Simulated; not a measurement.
Results of LDA (PAW) for TiCo3 (Pm-3m, No. 221; start COD 1532632).

Settings: plane-wave cutoff 520 eV, 16×16×16 k mesh, Fermi–Dirac smearing 0.05 eV, spin-polarised with parallel moments, scalar-relativistic PAW data made under PBE.

Cell (relaxed at this level):

```cif
data_Co3Ti
_chemical_formula_sum 'Co3 Ti1'
_space_group_name_H-M_alt 'P 1'
_space_group_IT_number 1
_cell_length_a 3.48975
_cell_length_b 3.48975
_cell_length_c 3.48975
_cell_angle_alpha 90.000
_cell_angle_beta 90.000
_cell_angle_gamma 90.000
loop_
_space_group_symop_operation_xyz
  'x, y, z'
loop_
_atom_site_label
_atom_site_type_symbol
_atom_site_fract_x
_atom_site_fract_y
_atom_site_fract_z
_atom_site_occupancy
Co1 Co 0.00000 0.50000 0.50000 1
Co2 Co 0.50000 0.00000 0.50000 1
Co3 Co 0.50000 0.50000 0.00000 1
Ti1 Ti 0.00000 0.00000 0.00000 1
```
Starting moments (μB, in the order of the record's atoms Co Co Co Ti): 3.0 3.0 3.0 0.0.

Problem. Predict the bulk modulus.

Solution. 
- bulk modulus = 262 GPa

The run finds no gap.

Note: the starting moments vanished in the run, and other orders were not tried; the bulk modulus is −V dP/dV from two relaxed cells at ±2 % in volume; the relaxation could not lower the start's symmetry, so the cell can be a saddle point above a distorted one.

Computed values are for the static lattice.

It cost around 10 core-minutes (rough) of CPU time.
